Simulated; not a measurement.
## Al₃Pt₂ (P-3m1, No. 164; structure not from a measured cell): volume per atom by level of theory

No measured value is used here.

```json
[
 {"level (code)": "LDA", "value (Å³/atom)": "15.54"},
 {"level (code)": "PBE", "value (Å³/atom)": "16.30"},
 {"level (code)": "PBEsol", "value (Å³/atom)": "15.87"},
 {"level (code)": "r²SCAN", "value (Å³/atom)": "(withheld)"}
]
```

Question: Complete the blanks.

Answer: 
- r²SCAN, value (Å³/atom): 15.94

Density-functional levels without +SOC have no spin–orbit coupling. LDA, PBE, PBEsol, r²SCAN: the relaxation could not lower the start's symmetry, so the cell can be a saddle point above a distorted one. The program's density-functional and Hartree–Fock values are scalar-relativistic unless marked +SOC, with PAW data made under PBE.
